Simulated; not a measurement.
# Habitual settings against a tight run: Ga₂S₃ (P1, 10 atoms in the cell)

Self-consistent single point.

```yaml
crystal:
  lattice:
    - [3.20818, -5.62617, 0.00000]
    - [3.20818, 5.62617, 0.00000]
    - [-2.05030, 0.00000, 6.03484]
  atoms:
    - { symbol: Ga, position: [0.85711, 0.02909, 0.01065] }
    - { symbol: Ga, position: [0.03065, 0.85128, 0.49693] }
    - { symbol: Ga, position: [0.17215, 0.65272, 0.99823] }
    - { symbol: Ga, position: [0.64534, 0.15492, 0.49180] }
    - { symbol: S, position: [0.20536, 0.37982, 0.13018] }
    - { symbol: S, position: [0.38669, 0.20957, 0.63947] }
    - { symbol: S, position: [0.84952, 0.69563, 0.12904] }
    - { symbol: S, position: [0.70237, 0.86892, 0.61793] }
    - { symbol: S, position: [0.53685, 0.04340, 0.11756] }
    - { symbol: S, position: [0.03066, 0.53134, 0.61825] }
```

Level of theory: r2SCAN, default PAW files made with PBE (plane waves).

Base settings: basis.ecutwfc = 500 eV; kpoints.mp_grid.grid = 3 3 3; hamiltonian.xc = r2scan; hamiltonian.pseudopotentials = {kind: paw} (the program's default PAW files); scf.occupations.method = gaussian; scf.occupations.width = 0.05 eV.

Tight run (finer mesh or higher cutoff; not a proven limit): basis.ecutwfc: 500 eV → 700 eV; kpoints.mp_grid.grid: 3 3 3 → 5 5 5; scf.convergence.dr2_threshold: default (1e-07 eV) → 1e-09 eV. It gave top of the valence band (on the code's own zero) 4.96 eV; gap on the k-point mesh 2.46 eV; pressure 0.88 GPa; largest force (vector length) 1.514 eV/Å.

Quick runs, as changes from the base:
- A: the base itself
- B: basis.ecutwfc: 500 eV → 300 eV; scf.occupations.width: 0.05 eV → 0.2 eV
- C: basis.ecutwfc: 500 eV → 350 eV; kpoints.mp_grid.grid: 3 3 3 → 4 4 4; scf.occupations.method: gaussian → methfessel_paxton; scf.occupations.width: 0.05 eV → 0.2 eV; kpoints.mp_grid.shift: default → 0.5 0.5 0.5

Gaps are read on each run's own mesh, which may miss the band edges.

The count of work is k-points × plane waves × bands × iterations; it is no time. 

Pressures in the table are the program's without its Pulay estimate, at a fixed set of plane waves; the tight run's value above holds the estimate.

The starting cell comes from a database of computed structures (which also holds hypothetical and non-ambient phases and stackings), without a prior relaxation at this level. Its atoms were displaced at random from the sites of space group no. 9. In the base run, forces exceed 1 eV/Å.

```tsv
run	energy less tight (meV/atom)	pressure less tight (GPa)	largest miss in a force vector (eV/Å)	gap on the mesh less tight (eV)	count of work / tight
A	1.8	-0.03	0.005	-0.001	0.12
B	55.4	-3.88	0.022	-0.003	0.048
C	6.0	-0.25	0.005	0.426	0.16
```

Among the runs at the tight run's level, the energy misses run from 1.8 to 55.4 meV/atom.

Left out of this page: 3 runs of the series outside the window shown, repeating another row's setting, or not comparable.

Keys are those of the program.
